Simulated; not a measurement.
A structure of AlN-ML on AlN-ML (facing atoms over hollows or bridges; AlN-ML a predicted or substrate-bound sheet, here free) off equilibrium:

```yaml
crystal:
  lattice:
    - [3.12142, 0.00000, 0.00000]
    - [-1.56071, 2.70323, 0.00000]
    - [0.00000, 0.00000, 21.55000]
  atoms:
    - { symbol: Al, position: [0.33333, 0.66667, 0.41763] }
    - { symbol: N, position: [0.66667, 0.33333, 0.41763] }
    - { symbol: Al, position: [0.83333, 0.66667, 0.58237] }
    - { symbol: N, position: [0.16667, 0.33333, 0.58237] }
```

Calculation: PBE+D3(BJ) (plane waves to 420 eV, PAW). No spin–orbit coupling. Its k-point mesh 12×12×1, Fermi–Dirac width 0.01 eV. A dipole correction is on.

What forces act on the atoms (eV/Å, in the order given)?


| atom | Fx | Fy | Fz |
|---|---|---|---|
| Al1 | 0.000 | -0.051 | 0.190 |
| N2 | 0.000 | 0.051 | -0.044 |
| Al3 | 0.000 | -0.051 | -0.191 |
| N4 | 0.000 | 0.051 | 0.045 |
